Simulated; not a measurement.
Si (diamond structure), cut as sphere centred on an atom, 429 atoms under the ending, 2.56 nm across, dimers on {100} faces, H-ended. Cell contents Si429H180; atoms relaxed. Basis: localised support functions (accuracy medium) on a full density matrix. k-points: zone centre alone; occupations: fixed; spin polarisation not allowed. No spin-orbit coupling.

Problem. What electronic structure (gap or metallic character, levels against vacuum) does PBE, support functions at accuracy medium on the grid of 420 eV give?

Solution. 
| Quantity | Result |
|---|---|
| electronic character | not metallic |
| Kohn-Sham HOMO-LUMO gap | 1.57 eV |
| depth of the highest filled level under the vacuum level | 5.09 eV |
| depth of the lowest empty level under the vacuum level | 3.52 eV |
| weight of the highest filled level on the ending and the atoms that carry it | 0.12 |
| weight of the lowest empty level on the ending and the atoms that carry it | 0.18 |
| change of bonding against the cut | none |
| number of neighbours within 2.827 Å (ending not counted) | 2 for 24 atoms, 3 for 132 atoms, 4 for 273 atoms |
| mean Si-Si distance (least to greatest) | 2.366 Å (2.316 to 2.453) |
